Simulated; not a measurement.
**NiSi2: response to strain**

Base system: NiSi2 (space group Fm-3m, No. 225; not spin-polarised; relaxed with 0.1 eV smearing).

```
CELL_PARAMETERS angstrom
      0.00000     2.72272     2.72272
      2.72272     0.00000     2.72272
      2.72272     2.72272     0.00000
ATOMIC_POSITIONS crystal
  Ni 0.00000 0.00000 0.00000
  Si 0.25000 0.25000 0.25000
  Si 0.75000 0.75000 0.75000
```

Cartesian axes are those of the cell as printed.

Strains are applied to the cell and any free atomic positions relax; under biaxial strain the out-of-plane vector relaxes too.

Method: PBE (PAW; 420 eV plane waves; no spin-orbit coupling), earlier PAW set.

Candidates:
(a) isotropic strain −0.97 %
(b) tensor shear ε_xz = +1.60 %
(c) biaxial strain −0.86 %, plane normal [111], relaxed out of plane

Notes on the quantities. energy relative to the base: free energy F.

Question: Order them by energy relative to the base, highest first.

Answer: (a) isotropic strain −0.97 % (+5.3 meV/atom), (b) tensor shear ε_xz = +1.60 % (+3.2 meV/atom), (c) biaxial strain −0.86 %, plane normal [111], relaxed out of plane (+1.7 meV/atom)

Stability against distortions was not tested. Starting moments died away, wholly or in part, for the base; another magnetic solution may exist. The final runs are not spin-polarised.
